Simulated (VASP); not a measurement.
CsCl: energy against strain

CsCl (CsCl type, Pm-3m, 37.283 Å³/atom and stress up to 0.03 GPa in the relaxed cell, cube axes along x, y and z) under an equal strain ε along x and y, with z held. PBE in VASP (plane waves, PAW), 480 eV, 8×8×8 Γ-centred mesh, Gaussian smearing 0.05 eV; ions are relaxed, or left where forces stay under 0.02 eV/Å, within the symmetry of each cell. Against the start cell, which lies near the measured one, the relaxed cell differs by 6.6 % in volume; the values below rest on it.

Here s stands for strain and y for E less E0.

| strain (%) | E less E0 (meV/atom) |
|---|---|
| -1.50 | 2.22 |
| -1.00 | 1.01 |
| -0.50 | 0.28 |
| 0.00 | 0.00 |
| 0.50 | 0.17 |
| 1.00 | 0.75 |
| 1.50 | 1.76 |
| 3.00 | ? |

**Question.** Fit y against s with a parabola, and predict the withheld value at s = 3.00.

**Answer.** Least squares gives y = 0.001 - 0.1436·s + 0.8833·s². Residuals (row less fit): 0.016, -0.018, -0.014, -0.001, 0.020, 0.009, -0.013; standard error 0.019 (degrees of freedom: 4). Twice the quadratic coefficient over the volume, 2 × 0.8833 meV × 10⁴ × 0.1602 / 37.283 Å³, is the elastic constants 2(C11 + C12) = 75.9 ± 0.7 GPa (± standard error of the fit, which holds the terms cut off). At the withheld row, y = 0.001 - 0.1436 × 3.0 + 0.8833 × 3.0² = 7.520 meV/atom. The calculation gives 7.05 meV/atom, 0.470 meV/atom below the prediction (6.7 % of the range of y in the table). The row lies outside the fitted rows, so this is an extrapolation. From the scatter of the fitted rows alone, a prediction at this place has a standard error of 0.072 meV/atom, so the miss is 6.5 times that.

A polynomial of degree 3 through the 12 other runs of the series gives 7.05 there, so most of the miss is curvature that the fit leaves out. Rows are the converged runs of the series near zero and its far end, less any whose ions stayed unrelaxed beside relaxed ones; series whose fitted rows scatter by over a few per cent of the range, as at a crossing or softening among them, aren't shown in this form. Most that stay on the fit to the last digits aren't either.
